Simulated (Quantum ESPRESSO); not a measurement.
Worked example: self-consistent single point of a (100) slab of TePb (cut from a parent of space group no. 225; 8 atoms in the cell) in Quantum ESPRESSO

Computed with PBE, GBRV 1.5 ultrasoft (PBE) pseudopotentials (plane waves; Quantum ESPRESSO).

Input:

```fortran
&control
  calculation = 'scf'
  prefix = 'run'
  outdir = './work'
  pseudo_dir = './'
  tprnfor = .true.
  tefield = .true.
  dipfield = .true.
/
&system
  ibrav = 6
  celldm(1) = 8.87250982
  celldm(3) = 4.6458138539
  nat = 8
  ntyp = 2
  ecutwfc = 40
  ecutrho = 200
  occupations = 'smearing'
  smearing = 'mp'
  degauss = 0.019992
  edir = 3
  emaxpos = 0.970
  eopreg = 0.05
  eamp = 0.0
/
&electrons
  conv_thr = 1.0d-10
  mixing_beta = 0.3
  mixing_mode = 'local-TF'
/
ATOMIC_SPECIES
Pb   207.2000  pb_pbe_v1.uspp.F.UPF
Te   127.6000  te_pbe_v1.uspp.F.UPF
ATOMIC_POSITIONS crystal
Pb    0.00000000    0.00000000    0.27506900
Pb   -0.50000000    0.50000000    0.42502300
Pb    0.00000000    0.00000000    0.57497700
Pb   -0.50000000    0.50000000    0.72493100
Te    0.00000000    0.00000000    0.42502300
Te   -0.50000000    0.50000000    0.27506900
Te    0.00000000    0.00000000    0.72493100
Te   -0.50000000    0.50000000    0.57497700
K_POINTS automatic
7 7 1  0 0 0
```

The program printed (abridged):

```
     Presently no symmetry can be used with electric field
     G-vector sticks info
     --------------------
     sticks:   dense  smooth     PW     G-vecs:    dense   smooth      PW
     Sum        1245     997    293               154757   110873   16989

     bravais-lattice index     =            6
     lattice parameter (alat)  =       8.8725  a.u.
     unit-cell volume          =    3244.8997 (a.u.)^3
     number of atoms/cell      =            8
     number of atomic types    =            2
     number of electrons       =        80.00
     number of Kohn-Sham states=           48
     kinetic-energy cutoff     =      40.0000  Ry
     charge density cutoff     =     200.0000  Ry
     scf convergence threshold =      1.0E-10
     mixing beta               =       0.3000
     number of iterations used =            8  local-TF  mixing
     Exchange-correlation= SLA  PW   PBE  PBE
                           (   1   4   3   4   0   0   0)

     crystal axes: (cart. coord. in units of alat)
               a(1) = (   1.000000   0.000000   0.000000 )
               a(2) = (   0.000000   1.000000   0.000000 )
               a(3) = (   0.000000   0.000000   4.645814 )

     reciprocal axes: (cart. coord. in units 2 pi/alat)
               b(1) = (  1.000000  0.000000  0.000000 )
               b(2) = (  0.000000  1.000000  0.000000 )
               b(3) = (  0.000000  0.000000  0.215248 )

     ./pb_pbe_v1.uspp.F.UPF
     Pseudo is Ultrasoft + core correction, Zval = 14.0
     Using radial grid of  899 points,  6 beta functions with:
     Q(r) pseudized with  6 coefficients,  rinner =    1.000   1.000   1.000
                                                       1.000   1.000

     ./te_pbe_v1.uspp.F.UPF
     Pseudo is Ultrasoft + core correction, Zval =  6.0
     Using radial grid of  891 points,  5 beta functions with:
     Q(r) pseudized with  6 coefficients,  rinner =    1.800   1.800   1.800
   [... lines left out ...]
         6        Te     tau(   6) = (  -0.5000000   0.5000000   1.2779194  )
         7        Te     tau(   7) = (   0.0000000   0.0000000   3.3678945  )
         8        Te     tau(   8) = (  -0.5000000   0.5000000   2.6712361  )

     number of k points=    25  Methfessel-Paxton smearing, width (Ry)=  0.0200
                       cart. coord. in units 2pi/alat
        k(    1) = (   0.0000000   0.0000000   0.0000000), wk =   0.0408163
        k(    2) = (   0.0000000   0.1428571   0.0000000), wk =   0.0816327
        k(    3) = (   0.0000000   0.2857143   0.0000000), wk =   0.0816327
   [... 22 lines left out ...]

     Dense  grid:   154757 G-vectors     FFT dimensions: (  40,  40, 192)

     Smooth grid:   110873 G-vectors     FFT dimensions: (  36,  36, 180)

     Initial potential from superposition of free atoms

     starting charge      79.9897, renormalised to      80.0000

     negative rho (up, down):  6.434E-02 0.000E+00

     Adding external electric field

     Computed dipole along edir(3) :
        Dipole                0.0000 Ry au,          0.0000 Debye
        Dipole field          0.0000 Ry au,

        Potential amp.       -0.0000 Ry
        Total length         39.1590 bohr
     Self-consistent Calculation

     iteration #  1     ecut=    40.00 Ry     beta= 0.30
     Davidson diagonalization with overlap
     ethr =  1.00E-02,  avg # of iterations =  2.0

     Threshold (ethr) on eigenvalues was too large:
     Diagonalizing with lowered threshold

     Davidson diagonalization with overlap
     ethr =  3.10E-04,  avg # of iterations =  2.7

     negative rho (up, down):  6.141E-02 0.000E+00

     Adding external electric field

     Computed dipole along edir(3) :
        Dipole                0.0037 Ry au,          0.0094 Debye
        Dipole field          0.0000 Ry au,

        Potential amp.       -0.0011 Ry
        Total length         39.1590 bohr

     total energy              =    -762.85523870 Ry
     estimated scf accuracy    <       0.24345415 Ry

     iteration #  2     ecut=    40.00 Ry     beta= 0.30
     Davidson diagonalization with overlap
     ethr =  3.04E-04,  avg # of iterations =  1.0

     negative rho (up, down):  5.505E-02 0.000E+00

     Adding external electric field

   [... lines left out ...]

     iteration # 23     ecut=    40.00 Ry     beta= 0.30
     Davidson diagonalization with overlap
     ethr =  6.92E-13,  avg # of iterations =  2.3

     negative rho (up, down):  6.291E-02 0.000E+00

     Adding external electric field

     Computed dipole along edir(3) :
        Dipole                0.0001 Ry au,          0.0001 Debye
        Dipole field          0.0000 Ry au,

        Potential amp.       -0.0000 Ry
        Total length         39.1590 bohr

     total energy              =    -762.82000616 Ry
     estimated scf accuracy    <          1.2E-10 Ry

     iteration # 24     ecut=    40.00 Ry     beta= 0.30
     Davidson diagonalization with overlap
     ethr =  1.46E-13,  avg # of iterations =  7.0

     negative rho (up, down):  6.291E-02 0.000E+00

     Adding external electric field

     Computed dipole along edir(3) :
        Dipole                0.0001 Ry au,          0.0002 Debye
        Dipole field          0.0000 Ry au,

        Potential amp.       -0.0000 Ry
        Total length         39.1590 bohr
     End of self-consistent calculation

          k = 0.0000 0.0000 0.0000 ( 13795 PWs)   bands (ev):

   -14.7355 -14.7352 -14.6940 -14.6940 -14.6940 -14.6940 -14.6526 -14.6526
   -14.6467 -14.6467 -14.5575 -14.5491 -14.5453 -14.5452 -14.5406 -14.5352
   -14.5246 -14.5246 -14.5144 -14.5144  -9.2951  -8.8589  -8.3304  -8.0093
    -5.1551  -4.9112  -4.4095  -3.8974  -1.3973  -0.2393  -0.2393   0.0037
     0.1670   0.1670   0.6315   0.6315   0.9241   0.9241   1.3595   1.5926
     3.7663   4.5549   5.4716   5.7357   6.0480   6.0847   6.0847   6.3277

          k = 0.0000 0.1429 0.0000 ( 13848 PWs)   bands (ev):

   -14.7337 -14.7334 -14.6948 -14.6948 -14.6940 -14.6940 -14.6507 -14.6507
   -14.6485 -14.6485 -14.5549 -14.5469 -14.5468 -14.5438 -14.5429 -14.5344
   -14.5249 -14.5238 -14.5157 -14.5147  -9.1939  -8.7635  -8.2461  -7.9558
    -5.3725  -5.1566  -4.6743  -4.1764  -1.2864  -0.0902  -0.0614   0.1342
     0.3136   0.3665   0.7724   0.8357   1.0518   1.1485   1.2295   1.6623
     3.6030   4.5921   5.1698   5.2531   5.3999   5.6085   5.6613   5.8932

   [... 23 blocks of this kind left out ...]

     the Fermi energy is     2.6009 ev

!    total energy              =    -762.82000615 Ry
     estimated scf accuracy    <          5.0E-11 Ry
     smearing contrib. (-TS)   =       0.00013512 Ry
     internal energy E=F+TS    =    -762.82014127 Ry

     The total energy is F=E-TS. E is the sum of the following terms:
     one-electron contribution =   -1401.02474855 Ry
     hartree contribution      =     733.76592559 Ry
     xc contribution           =    -310.97040699 Ry
     ewald contribution        =     215.40908867 Ry
     electric field correction =       0.00000000 Ry

     convergence has been achieved in  24 iterations

     negative rho (up, down):  6.291E-02 0.000E+00

     Forces acting on atoms (cartesian axes, Ry/au):

     atom    1 type  1   force =    -0.00000020   -0.00000000    0.01845539
     atom    2 type  1   force =     0.00000033    0.00000020   -0.01534966
     atom    3 type  1   force =    -0.00000011    0.00000009    0.01535472
     atom    4 type  1   force =     0.00000001    0.00000005   -0.01846514
     atom    5 type  2   force =    -0.00000001   -0.00000008   -0.01438145
     atom    6 type  2   force =    -0.00000001   -0.00000008    0.00310201
     atom    7 type  2   force =    -0.00000001   -0.00000008   -0.00309977
     atom    8 type  2   force =    -0.00000000   -0.00000009    0.01438390

     Total force =     0.039823     Total SCF correction =     0.000031

   JOB DONE.
```

The run converged in 24 iterations.

The starting cell comes from a database of computed structures (which also holds hypothetical and non-ambient phases and stackings), without a prior relaxation at this level. The slab is cut from that crystal, and its faces are unrelaxed. Its lattice was rescaled in the plane by a random factor within 2.5 % of one. Spin polarisation is off, though cut faces can carry moments; a gap of a slab can lie between surface states.

Cost on one core of a shared machine: roughly 10 min.
